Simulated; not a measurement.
Substrate model: cubic HfO2(111), 2x2 cell, 3 O-Hf-O trilayers, lowest trilayer fixed; cell 7.2 x 7.2 Å at 60°; two cation sites carry OH and two anion sites H; about 9 Å thick over the host's atoms, 12 atoms held. Level of theory: PBE-D3(BJ) (plane waves to 420 eV, PAW). k mesh 2 x 2 x 1. The slab states were run without spin polarisation. No spin-orbit coupling. Slab thickness, cell and mesh are as stated and are not converged limits. All energies are electronic energies at 0 K, without vibrations. Each state was relaxed from one prepared geometry.

End state of this step: H2O attacks the fragment of BDMAS (once exchanged) and HNMe2 forms. Atoms near the product:

```csv
atom,x (Å),y (Å),z (Å)
O(0),5.307,7.224,8.388
O(1),2.547,7.318,9.087
O(2),6.515,10.565,8.796
O(3),3.748,10.215,8.361
Hf(6),5.359,9.129,7.765
O(36),7.506,6.356,9.774
H(37),7.004,6.810,10.555
O(38),8.567,9.631,9.916
H(40),1.777,6.918,9.616
H(41),7.204,10.247,9.458
Si(a0),5.633,3.578,11.413
N(a10),6.158,7.136,11.922
C(a11),6.906,7.046,13.180
H(a12),6.247,7.143,14.062
H(a13),7.427,6.083,13.221
H(a14),7.649,7.851,13.220
C(a15),5.394,8.375,11.802
H(a16),4.755,8.573,12.678
H(a17),6.073,9.230,11.686
H(a18),4.751,8.319,10.919
H(a19),5.793,2.256,12.078
H(a20),4.648,4.409,12.193
O(b0),7.107,4.277,11.421
H(b1),5.502,6.352,11.899
H(b2),7.330,4.967,10.733
```

### Question
What energy does it take to move HNMe2 into the gas, one a cell, with the surface relaxed behind it, and what are its closest contacts before it leaves?

### Answer
0.76 eV. Its closest contacts to the rest of the cell: N(a10)...H(37) 1.64 Å, H(b1)...H(37) 2.07 Å, H(b1)...H(a20) 2.14 Å.

Here BDMAS is SiH2(NMe2)2; HNMe2 is dimethylamine. The cubic phase is not the stable one at low temperature (that is monoclinic); the slab is cut from it, its cell and bottom layer are held, and the free layers may rumple.
